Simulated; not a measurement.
Take MnIr (space group P4/mmm, No. 123; a = 2.624 Å, c = 3.615 Å; ferromagnetic; relaxed with 0.1 eV smearing) as the base. Axes: x, y, z lie along a, b, c of the conventional cell.

All numbers come from an electronic-structure code, PBEsol, PAW, cutoff 420 eV, no spin-orbit coupling.

Now apply this change: every lattice vector is shortened by 1.51 %, atoms relaxed at fixed cell.

**Question.** Predict the stress tensor and what it implies for the stiffness.

**Answer.** Stress of the strained cell less that of the base (GPa, compression positive):
```
   16.0     0.0     0.0
    0.0    16.0     0.0
    0.0     0.0    15.2
```

Then B = −ΔP/(ΔV/V₀) with ΔV/V₀ = -0.0446 gives secant stiffness values (nonlinear terms included at this strain): B (at held cell shape, above the free-shape value) ≈ 352 GPa.

As a check, the harmonic strain energy −½ V₀ Δσ:ε is 28 meV/atom; the computed energy rise is 26 meV/atom.

Real MnIr of this structure is an antiferromagnet, an order that was not run here, so these values belong to the ferromagnetic state and not to the real alloy. No phonon test of stability was made.
